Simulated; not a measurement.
The reference is V in the bcc (W type) structure (space group Im-3m, No. 229; a = 2.9587 Å).

Calculations: PBEsol (PAW; 420 eV plane waves; scalar-relativistic without spin-orbit coupling).

Before the change:

- Largest site moment: 0.00 μB
- Magnetic state: non-magnetic
- Band gap: zero
- Density: 6.53 g/cm³

The change: Ni takes the place of V on all its sites; the structure is relaxed again.

Tabulated Pauling electronegativity and covalent radius: V 1.63, 1.53 Å; Ni 1.91, 1.24 Å.

Problem. What does the calculation give for the largest site moment, magnetic state, band gap and density after the change?

Solution. The largest site moment goes from zero to 0.55 μB; the magnetic state goes from non-magnetic to ferromagnetic; the band gap is still zero; the density goes up by 2.784 g/cm³ (6.53 g/cm³ → 9.32 g/cm³).

Other magnetic orders, which the real material may have, were not ruled out. Stability against distortions was not tested. For Ni in this form, whether it has been made was not checked. Both relaxations started from a moment of 2 μB per atom: V lost it, and Ni's shrank to 0.55 μB. Spin-polarised in the final run: Ni; the other runs are not. This is not the structure that Ni has at room temperature and ambient pressure.
